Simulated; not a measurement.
Adsorption energy and surface dipole of H on the 1x1 (101) surface of anatase TiO2 (cut with top plane O), one in a 2x1 cell, started at the site 'over Ti at depth 1.4 Å' and ended bound to a surface O as a hydroxyl (O–H 0.97 Å), worked from the runs' numbers; total energies count from the potentials' own zero.

The numbers are results of r2SCAN, at the PBE geometry (plane waves to 500 eV, PAW), not measurements.

Slab: 37 atoms, 9.4 Å thick at the start under the adsorbate (thin: gaps and levels are the slab's own); k 3x4x1, smearing 0.01 eV, dipole-corrected; single point; no symmetry held, on the structure that PBE left; spin-polarised, ending with about 0.5 μB a cell, a value that depends on the mesh; orders that need a larger cell were not tried, no spin-orbit, no U, no dispersion correction. The slab shows no gap on its mesh. The program's check for a lower electronic state was not made.

| quantity | value |
|---|---|
| slab with the adsorbate | -43768.276 eV |
| clean slab, same cell and mesh | -43752.576 eV |
| reference, ½ H2(g) | -15.945 eV |
| area of the cell | 39.58 Å² |
| change of the step from the bottom to the top vacuum level | -1.027 eV |

What is the adsorption energy against this reference?

E(slab + adsorbate) − E(slab) − E(reference) = 0.24 eV, so in this state the adsorbate is less stable than in the reference, at a coverage of 2.53 a nm².

What dipole does adsorption add to the slab along the outward normal (Helmholtz relation, ε₀ = 0.005526 e/(V·Å))?

p = −ε₀·A·ΔV = 0.225 e·Å = 1.08 D; its positive end points to the vacuum, which lowers the vacuum level.
